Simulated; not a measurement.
# Step by step: formation energy of the neutral B_Si + Si_i in Si (diamond, Fd-3m)

This concerns the formation energy of the neutral B_Si + Si_i in Si (diamond, Fd-3m). Reaction: B (R-3m) + 64 Si (diamond) → cell A.

A: a supercell of 64 sites of Si (diamond, Fd-3m) with B on a Si site (5 Si at 2.04–2.24 Å); Si off the lattice sites (1 B at 2.04 Å and 6 Si at 2.52 Å); the closest two of these centres are 2.0 Å apart; an odd number of electrons; spin state with PBE: no moments.

Method: PAW, neutral cells at 0 K with nuclei at rest, on structures from PBE. The program runs with its PAW set soft_1. Other levels take these structures. The lattices are those relaxed with PBE, so at other levels the solids can be strained, which adds to the spread. Larger cells are relaxed from a start prepared with the learned potential CHGNet till forces fall under 0.03 eV/Å, which some starts already meet. A dispersion term (D3(BJ), or D4 for r2SCAN) was computed beside these levels and is taken off wherever the name lacks it. Space groups of crystals are read within 0.01 Å. Mesh and cell size may move defect energies by 0.1 eV or more. Cell A has symmetry R3m within 0.02 Å and got no random move, so less symmetric positions, which may lie lower, weren't tried.

Total energies of the cells in eV, at zero smearing width. They compare only within one column; the weights balance every element.

```tsv
cell	atoms	weight	PBE	PBEsol
A: Si:B_Si + Si_i	65	+1	-40844.48227	-39925.02506
B (R-3m)	12	−1/12	-1870.99274	-1832.02433
Si (diamond)	64	−1	-40691.79888	-39775.31264
```

PBE: (-40844.48227) − 1/12 × (-1870.99274) − (-40691.79888) = 3.233 eV.

PBEsol: (-39925.02506) − 1/12 × (-1832.02433) − (-39775.31264) = 2.956 eV.
